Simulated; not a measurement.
## Pressure series in Cs2AgBiBr6

The parent structure is Cs2AgBiBr6 (space group Fm-3m, No. 225).

```xyz
10
Lattice="0.0000 5.7385 5.7385 5.7385 0.0000 5.7385 5.7385 5.7385 0.0000" Properties=species:S:1:pos:R:3 pbc="T T T"
Cs     2.8692     2.8692     2.8692
Cs     8.6077     8.6077     8.6077
Ag     5.7385     5.7385     5.7385
Bi     0.0000     0.0000     0.0000
Br     2.8848     5.7385     5.7385
Br     8.5921     5.7385     5.7385
Br     5.7385     2.8848     5.7385
Br     5.7385     8.5921     5.7385
Br     5.7385     5.7385     2.8848
Br     5.7385     5.7385     8.5921
```

Cell and atoms are relaxed at each pressure.

Computed with PBE/PAW, spin-orbit coupling left out, earlier PAW set.

| P (GPa) | V (Å³/atom) |
|---|---|
| -2.01 | 44.418 |
| -1.01 | 40.089 |
| 1.80 | 35.202 |
| 4.20 | 32.921 |
| 8.99 | 30.010 |
| 18.00 | 26.777 |
| 30.00 | 24.197 |

Question: Fit a third-order Birch–Murnaghan equation of state.

Answer: Least squares on P(V) = (3B₀/2)[(V₀/V)^(7/3) − (V₀/V)^(5/3)]·[1 + (3/4)(B₀′ − 4)((V₀/V)^(2/3) − 1)] gives V₀ = 37.99 Å³/atom, B₀ = 21 GPa and B₀′ = 5.2.

Between the base and pressure 1.8 GPa the gap moves from 1.33 eV to 1.21 eV, a mean slope of -67 meV/GPa.

Spin-orbit coupling, missing from the scalar runs, can matter with Bi. Load acts through the strain it causes; cell and atoms are relaxed under it. Stability against distortions was not tested. No other phases were tried under pressure.
